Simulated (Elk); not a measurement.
A self-consistent single point of Co (Fm-3m, 1 atom in the cell) with Elk.

Level of theory: PBEsol, all-electron FP-LAPW, Elk's shipped species files, APW+lo basis with extra local orbitals run with Elk.

```xyz
1
Lattice="0.0000 1.7400 1.7400 1.7400 0.0000 1.7400 1.7400 1.7400 0.0000" Properties=species:S:1:pos:R:3 pbc="T T T"
Co     0.0000     0.0000     0.0000
```
Moments meant for the start (each program seeds them in its own way; μB, in the order of the atoms Co): 3.0.

Reference input (self-consistent single point, DFT, LDA (PW92), all-electron FP-LAPW, Elk's shipped species files, APW+lo basis with extra local orbitals): spinpol = true; rgkmax = 7.5; swidth = 0.00367493 Ha; ngridk = 13 13 13; reducebf = 0.7; gmaxvr = 14 1/bohr; nxlo = 2; lorbcnd = true; lmaxi = 3; nempty = 12 per atom; maxscl = 100; bfcmt = [[0.0, 0.0, -3.0]]. This run's input differs from it in these lines:

```diff
@@ -2,2 +2,5 @@
   0
+
+xctype
+  22
```

The program printed (abridged):

```
│ Self-consistent loop started │
│ Loop number : 1 │
 total energy                :     -1392.14080011
 total moment                :    2.002460428
│ Loop number : 2 │
 total energy                :     -1392.37647227
 total moment                :    1.999496049
RMS change in Kohn-Sham potential (target) :    4.115594391     (  0.1000000000E-05)
Absolute change in total energy (target)   :   0.2356721561     (  0.1000000000E-03)
│ Loop number : 3 │
 total energy                :     -1388.65223071
 total moment                :  -0.8663509886E-01
RMS change in Kohn-Sham potential (target) :    2.462987217     (  0.1000000000E-05)
   [... lines left out ...]
│ Loop number : 25 │
 total energy                :     -1392.29036223
 total moment                :   -1.621297470
RMS change in Kohn-Sham potential (target) :   0.1516870342E-05 (  0.1000000000E-05)
Absolute change in total energy (target)   :   0.2763528073E-05 (  0.1000000000E-03)
│ Loop number : 26 │
 total energy                :     -1392.29035623
 total moment                :   -1.621260935
RMS change in Kohn-Sham potential (target) :   0.1868169144E-06 (  0.1000000000E-05)
Absolute change in total energy (target)   :   0.6695102229E-05 (  0.1000000000E-03)
Convergence targets achieved

│ Loop number : 27 │

Energies :
 Fermi                       :     0.336887772343
 xc effective B-field        :    -0.601123192988E-01
 external B-field            :      0.00000000000
 total energy                :     -1392.29035452
 (external B-field energy excluded from total)

Density of states at Fermi energy :    27.85710123
 (states/Hartree/unit cell)

Estimated indirect band gap :   0.1585767001E-02
 from k-point     51 to k-point     18
Estimated direct band gap   :   0.1294055359E-01
 at k-point     31

Charges :
 core                        :    12.00000000
 valence                     :    15.00000000
 interstitial                :   0.8511170118
 muffin-tins (core leakage)
  species :    1 (Co)
   atom    1                 :    26.14888299     (  0.8201224660E-03)
 total in muffin-tins        :    26.14888299
 total calculated charge     :    26.99657805
 total charge                :    27.00000000
 error                       :   0.3421953975E-02

Moments :
 interstitial                :   0.3879472295E-01
 muffin-tins
  species :    1 (Co)
   atom    1                 :   -1.660057810
 total in muffin-tins        :   -1.660057810
 total moment                :   -1.621263087

│ Self-consistent loop stopped │
```

The run converged in 27 iterations. The count includes the last loop, which Elk runs after its targets are met. Against the reference run the size of the net moment moves little (1.59 to 1.62 μB/atom).

The starting cell comes from a database of computed structures (which also holds hypothetical and non-ambient phases and stackings), without a prior relaxation at this level. Its lattice was rescaled by a random factor within 2.5 % of one. With one magnetic atom in the cell only a parallel order is possible. Values depend on the basis (sphere radii, cutoffs, local orbitals), which need not be converged. The log's line on a gap gives a spacing of levels on this mesh, which the program prints for metals too.
